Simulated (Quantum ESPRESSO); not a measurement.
Checking a run of Quantum ESPRESSO on Ba5In5O12 (P-1, 22 atoms in the cell). The aim is a self-consistent single point with DFT, PBEsol, plane waves, GBRV 1.5 ultrasoft (PBESOL) pseudopotentials.

The input file:

```fortran
&CONTROL
 calculation = 'scf'
 prefix = 'ba5in5o12'
 outdir = './out'
 pseudo_dir = './'
 tprnfor = .true.
 tstress = .true.
/
&SYSTEM
 ibrav = 0
 nat = 21
 ntyp = 3
 ecutwfc = 40
 ecutrho = 200
 occupations = 'smearing'
 smearing = 'fd'
 degauss = 0.0073499
/
&ELECTRONS
 conv_thr = 1.0d-9
 mixing_beta = 0.7
/
ATOMIC_SPECIES
Ba   137.3270  ba_pbesol_v1.uspp.F.UPF
In   114.8180  in_pbesol_v1.4.uspp.F.UPF
O     15.9990  o_pbesol_v1.2.uspp.F.UPF
CELL_PARAMETERS {angstrom}
   5.9936100000     0.0000000000     0.0000000000
   0.1789300000     7.3629060000     0.0000000000
   2.8646730000     2.9505880000     8.8482330000
ATOMIC_POSITIONS {crystal}
Ba    0.1080700000    0.9010400000    0.8003100000
Ba    0.8919300000    0.0989600000    0.1996900000
Ba    0.5000000000    0.5000000000    0.0000000000
Ba    0.2992600000    0.7236700000    0.3957700000
Ba    0.7007400000    0.2763300000    0.6042300000
In    0.5000000000    0.0000000000    0.0000000000
In    0.3203600000    0.2294900000    0.3927500000
In    0.6796400000    0.7705100000    0.6072500000
In    0.0916200000    0.4159400000    0.7905500000
In    0.9083800000    0.5840600000    0.2094500000
O     0.6108200000    0.8988700000    0.8008900000
O     0.3891800000    0.1011300000    0.1991100000
O     0.0104700000    0.3233000000    0.3389200000
O     0.9895300000    0.6767000000    0.6610800000
O     0.5000000000    0.0000000000    0.5000000000
O     0.1824700000    0.8166000000    0.0855800000
O     0.8175300000    0.1834000000    0.9144200000
O     0.5467700000    0.4829500000    0.2693300000
O     0.4532300000    0.5170500000    0.7306700000
O     0.8182000000    0.7259300000    0.3859300000
O     0.1818000000    0.2740700000    0.6140700000
O     0.0000000000    0.5000000000    0.0000000000
K_POINTS {automatic}
3 3 2  0 0 0
```

The program printed (abridged):

```
     Message from routine setup:
     using ibrav=0 with symmetry is DISCOURAGED, use correct ibrav instead
     G-vector sticks info
     --------------------
     sticks:   dense  smooth     PW     G-vecs:    dense   smooth      PW
   [... lines left out ...]
                       cart. coord. in units 2pi/alat
        k(    1) = (   0.0000000   0.0000000   0.0000000), wk =   0.1111111
        k(    2) = (   0.0000000   0.0000000  -0.3386897), wk =   0.1111111
        k(    3) = (   0.0000000   0.2713426  -0.0904836), wk =   0.2222222
        k(    4) = (   0.0000000   0.2713426  -0.4291733), wk =   0.2222222
        k(    5) = (   0.3333333  -0.0081005  -0.1052176), wk =   0.2222222
        k(    6) = (   0.3333333  -0.0081005  -0.4439072), wk =   0.2222222
        k(    7) = (   0.3333333   0.2632421  -0.1957012), wk =   0.2222222
        k(    8) = (   0.3333333   0.2632421  -0.5343909), wk =   0.2222222
        k(    9) = (   0.3333333  -0.2794431  -0.0147340), wk =   0.2222222
        k(   10) = (   0.3333333  -0.2794431  -0.3534236), wk =   0.2222222

     Dense  grid:   125893 G-vectors     FFT dimensions: (  54,  64,  90)

     Smooth grid:    90003 G-vectors     FFT dimensions: (  45,  60,  75)

     Initial potential from superposition of free atoms

     starting charge     173.4309, renormalised to     181.0000

     negative rho (up, down):  5.032E-01 0.000E+00
     Self-consistent Calculation

     iteration #  1     ecut=    40.00 Ry     beta= 0.70

     negative rho (up, down):  4.520E-01 0.000E+00

     total energy              =   -1370.29790311 Ry
     estimated scf accuracy    <       4.84310197 Ry

     iteration #  2     ecut=    40.00 Ry     beta= 0.70

     negative rho (up, down):  4.459E-01 0.000E+00

     total energy              =   -1370.99504471 Ry
     estimated scf accuracy    <       7.81348882 Ry

     iteration #  3     ecut=    40.00 Ry     beta= 0.70

     negative rho (up, down):  4.445E-01 0.000E+00

     total energy              =   -1372.59436324 Ry
     estimated scf accuracy    <       0.37714148 Ry

   [... 10 blocks of this kind left out ...]

     iteration # 14     ecut=    40.00 Ry     beta= 0.70

     negative rho (up, down):  4.426E-01 0.000E+00

     total energy              =   -1372.67019425 Ry
     estimated scf accuracy    <          5.2E-09 Ry

     iteration # 15     ecut=    40.00 Ry     beta= 0.70

     negative rho (up, down):  4.426E-01 0.000E+00
     End of self-consistent calculation

     the Fermi energy is     9.7303 ev

!    total energy              =   -1372.67019425 Ry
     estimated scf accuracy    <          7.4E-10 Ry
     smearing contrib. (-TS)   =      -0.00566063 Ry
     internal energy E=F+TS    =   -1372.66453363 Ry

     convergence has been achieved in  15 iterations

     negative rho (up, down):  4.426E-01 0.000E+00

     Forces acting on atoms (cartesian axes, Ry/au):

     atom    1 type  1   force =     0.00053140    0.01943473   -0.01217756
     atom    2 type  1   force =    -0.00053140   -0.01943473    0.01217756
     atom    3 type  1   force =     0.00000000    0.00000000    0.00000000
     atom    4 type  1   force =     0.00181114    0.00066372   -0.00052936
   [... lines left out ...]
     Total force =     0.063695     Total SCF correction =     0.000062
   [... lines left out ...]

     negative rho (up, down):  4.426E-01 0.000E+00
          total   stress  (Ry/bohr**3)                   (kbar)     P=      -41.55
  -0.00022298   0.00002928  -0.00003522          -32.80        4.31       -5.18
   0.00002928  -0.00030527  -0.00004266            4.31      -44.91       -6.27
  -0.00003522  -0.00004266  -0.00031900           -5.18       -6.27      -46.93

   JOB DONE.
```

Problem. Is this run sound? If not, what is wrong?

Solution. The run is not sound. The fault is an atom count that does not match the list of atoms. The program trusts the stated count: too many runs off the end of the list, too few drops the atoms past the count, here the last O, with only a warning. To fix it, make the count match the list. The run converged in 15 iterations without an error; against the sound input the pressure goes from -5.59 to -4.15 GPa and the largest force goes from 0.172 to 0.592 eV/Å. The full log also holds: “Warning: card O     0.0000000000    0.5000000000    0.0000000000 ignored”.

The sound input it was made from differs as follows (other fixes are possible):
```diff
- nat = 21
+ nat = 22
```

With that input, the run converged in 15 iterations: free energy E − TS -19116.4075 eV; Fermi level (on the code's own zero) 9.63 eV; pressure -5.59 GPa; largest force (vector length) 0.172 eV/Å (DFT, PBEsol, plane waves, GBRV 1.5 ultrasoft (PBESOL) pseudopotentials).

On the sound input: the starting cell comes from a database of computed structures (which also holds hypothetical and non-ambient phases and stackings), without a prior relaxation at this level. With a pressure of about -6 GPa the cell is away from its equilibrium volume at this level. Without a gap this mesh is coarse (it stands for a supercell whose shortest vector is 18 Å).
